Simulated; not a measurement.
Start of a relaxation of (InP)6/(InAs)6 wurtzite (0001) superlattice on InAs +1.0% (InP and InAs held in this type, which need not be the stable form):

```
CELL_PARAMETERS angstrom
      4.40949     0.00000     0.00000
     -2.20474     3.81873     0.00000
      0.00000     0.00000    41.37003
ATOMIC_POSITIONS crystal
  In 0.33333 0.66667 0.00000
  P  0.33333 0.66667 0.06060
  In 0.66667 0.33333 0.08059
  P  0.66667 0.33333 0.14119
  In 0.33333 0.66667 0.16118
  P  0.33333 0.66667 0.22178
  In 0.66667 0.33333 0.24177
  P  0.66667 0.33333 0.30237
  In 0.33333 0.66667 0.32236
  P  0.33333 0.66667 0.38296
  In 0.66667 0.33333 0.40295
  P  0.66667 0.33333 0.46355
  In 0.33333 0.66667 0.48354
  As 0.33333 0.66667 0.54827
  In 0.66667 0.33333 0.56961
  As 0.66667 0.33333 0.63434
  In 0.33333 0.66667 0.65569
  As 0.33333 0.66667 0.72042
  In 0.66667 0.33333 0.74177
  As 0.66667 0.33333 0.80650
  In 0.33333 0.66667 0.82785
  As 0.33333 0.66667 0.89258
  In 0.66667 0.33333 0.91392
  As 0.66667 0.33333 0.97865
```

Method: PBE (plane waves to 420 eV, PAW). Spin–orbit coupling is left out. Its k-point mesh 9×9×1, Fermi–Dirac width 0.01 eV.

Held fixed: cell quantities a, b, angles; free forces relaxed under 0.02 eV/Å.

Task: What does it relax into, and how much energy is released?

Result: The energy falls by 0.163 eV, and the end has space group P3m1, which the start had and the run cannot lower.

```
CELL_PARAMETERS angstrom
      4.40949     0.00000     0.00000
     -2.20474     3.81873     0.00000
      0.00000     0.00000    41.65736
ATOMIC_POSITIONS crystal
  In 0.33333 0.66667 0.99841
  P  0.33333 0.66667 0.06075
  In 0.66667 0.33333 0.07942
  P  0.66667 0.33333 0.14180
  In 0.33333 0.66667 0.16041
  P  0.33333 0.66667 0.22281
  In 0.66667 0.33333 0.24140
  P  0.66667 0.33333 0.30382
  In 0.33333 0.66667 0.32239
  P  0.33333 0.66667 0.38482
  In 0.66667 0.33333 0.40338
  P  0.66667 0.33333 0.46585
  In 0.33333 0.66667 0.48431
  As 0.33333 0.66667 0.54894
  In 0.66667 0.33333 0.56995
  As 0.66667 0.33333 0.63454
  In 0.33333 0.66667 0.65563
  As 0.33333 0.66667 0.72020
  In 0.66667 0.33333 0.74132
  As 0.66667 0.33333 0.80586
  In 0.33333 0.66667 0.82702
  As 0.33333 0.66667 0.89153
  In 0.66667 0.33333 0.91270
  As 0.66667 0.33333 0.97716
```
